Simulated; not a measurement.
End structure of the (211) surface of rock-salt CaO in its 1x1 cell (cut with top plane Ca + O, bottom plane Ca + O), outermost plane spacing 0.99 Å in the ideal cut:

```xyz
24
Lattice="3.4162 0.0000 0.0000 0.0000 8.3679 0.0000 0.0000 0.0000 27.0000" Properties=species:S:1:pos:R:3 pbc="T T T"
Ca     1.7081     2.6066     8.3183
O      1.7081     6.7629     8.3666
Ca     0.0000     5.6916     9.0621
O      0.0000     1.5444     9.0606
Ca     1.7081    -0.0984     9.9053
O      1.7081     4.0367     9.9629
Ca     0.0000     2.7722    11.1202
O      0.0000     6.9674    11.0670
Ca     1.7081     5.5927    12.0168
O      1.7081     1.3961    12.0342
Ca     0.0000     0.0031    12.9595
O      0.0000     4.2051    13.0018
Ca     1.7081     2.7862    14.0405
O      1.7081     6.9522    13.9982
Ca     0.0000     5.5646    14.9832
O      0.0000     1.3932    14.9658
Ca     1.7081     0.0171    15.8798
O      1.7081     4.1898    15.9330
Ca     0.0000     2.8877    17.0947
O      0.0000     7.1206    17.0371
Ca     1.7081     5.4657    17.9379
O      1.7081     1.2450    17.9394
Ca     0.0000     0.1827    18.6817
O      0.0000     4.3943    18.6334
```

Model: 24-atom slab, Ca12O12, 10.8 Å thick at the start, 8x3x1 mesh, Fermi-Dirac 0.025 eV, dipole correction, all atoms relaxed; symmetry of the start imposed; no spin, no spin-orbit, no U.

What is the computed ionisation potential (bulk valence edge below the top vacuum level) (PBE)?

4.18 eV

What electron affinity (the ionisation potential less the bulk band gap) does PBE give?

0.52 eV

What is the computed surface energy (mean of both faces) (PBE)?

1.92 J/m^2
